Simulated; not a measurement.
## Li(Cl,Br): Li8Br7Cl

A 16-atom cell of Li(Cl,Br) started in the rock salt structure, site fractions Cl 0.125, Br 0.875, short-range order -0.14 among the nearest mixed sites of the first mixed sublattice (0 is random, a negative value favours unlike neighbours), space group Fm-3m at the end, an ordered arrangement that its symmetry holds.

Method: PBE (plane waves to 420 eV, PAW). Spin–orbit coupling is left out; PBE gaps are too small against experiment. Its k-point mesh 4×4×4, Fermi–Dirac width 0.01 eV.

```
Property                                                                                         Result
---------------------------------------------------------  --------------------------------------------
volume per atom                                                                                20.45 Å³
Br–Li bonds (within 1.22 times the sum of covalent radii)  2.740 Å on average, from 2.735 to 2.775 (42)
Cl–Li bonds (within 1.22 times the sum of covalent radii)   2.695 Å on average, from 2.695 to 2.695 (6)
PBE gap over the mesh and listed points off it                                                  4.96 eV
```

```xyz
16
Lattice="0.0000 5.4692 5.4692 5.4692 0.0000 5.4692 5.4692 5.4692 0.0000" Properties=species:S:1:pos:R:3 pbc="T T T"
Li     0.0000     0.0000     0.0000
Li     2.7346     2.7346    -0.0400
Li     2.7346    -0.0400     2.7346
Li     5.5092     2.7346     2.7346
Li    -0.0400     2.7346     2.7346
Li     2.7346     5.5092     2.7346
Li     2.7346     2.7346     5.5092
Li     5.4692     5.4692     5.4692
Br     2.7346     2.7346     2.7346
Br     5.4692     5.4692     2.7346
Br     5.4692     2.7346     5.4692
Br     8.2039     5.4692     5.4692
Br     2.7346     5.4692     5.4692
Br     5.4692     8.2039     5.4692
Br     5.4692     5.4692     8.2039
Cl     8.2039     8.2039     8.2039
```
